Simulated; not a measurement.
## Seebeck coefficient of heavily doped n-type SnO2 (P4_2/mnm)

SnO2 (P4_2/mnm), n-type; conventional cell a = b = 4.7691 Å, c = 3.2121 Å, α = β = γ = 90.00°. All values below come from PBEsol, rigid bands (plane waves, PAW, scalar-relativistic). Geometry: cell and atoms relaxed with PBEsol. Sums run over bands interpolated from the self-consistent mesh; computed gap 0.92 eV. |S| is the size of the Seebeck coefficient, averaged over directions. Temperature 300 K; every row lies over 1.5 times the effective density of states N_c. For a degenerate gas in one parabolic band with a constant relaxation time, |S| = π²k_B²T·m*/(eħ²(3π²n)^(2/3)), a line through zero in x = (n/10¹⁹ cm⁻³)^(-2/3) with slope 650 μV/K × m*/mₑ.

```csv
electron density (cm⁻³),x,|S| (μV/K)
1e19,1.000,?
3e19,0.481,59
1e20,0.215,29
3e20,0.104,16
1e21,0.046,9
```

Taking a straight line for |S| over the 4 complete rows: With u = x - 0.21, the rows have u = 0.27100, 0.00500, -0.10600, -0.16400. Means: u 0.0015000, |S| 28.2. About the means, the sum of products is 12.793 and the sum of squares of u is 0.11159; the slope is their ratio. Least squares gives |S| = 28.1 + 114.6·u. Residuals (row less fit): -0.2, 0.3, 0.0, -0.3; standard error 0.3 (degrees of freedom: 2). The slope gives m* ≈ 114.6/650 = 0.176 mₑ, and the line's value at x = 0 is 4 μV/K, where the simple form has zero.

### Question
What does the fit predict for |S| at x = 1.000, and how far is the calculated value from it?

### Answer
u = 0.79000, so |S| = 28.1 + 114.6 × 0.79000 = 118.6 μV/K. The calculation gives 110 μV/K, 8.6 μV/K below the prediction (8.5 % of the range of |S| in the table). The row lies outside the fitted rows, so this is an extrapolation. From the scatter of the fitted rows alone, a prediction at this place has a standard error of 0.9 μV/K, so the miss is 9.8 times that.

 The withheld row is the least degenerate, at 4.9 times N_c. From the dilute limit the run's density-of-states mass is 0.187 mₑ. Within a few times N_c even one parabolic band lies under the degenerate line, which lowers the slope and lifts the intercept; non-parabolic bands and further valleys enter both too. Series that bend far from a line aren't tabulated. Rigid bands with a gap fixed in temperature, one relaxation time for all states and one kind of carrier; polarons and phonon drag are left out, and so is whether such doping can be reached. Spin-orbit coupling is left out.
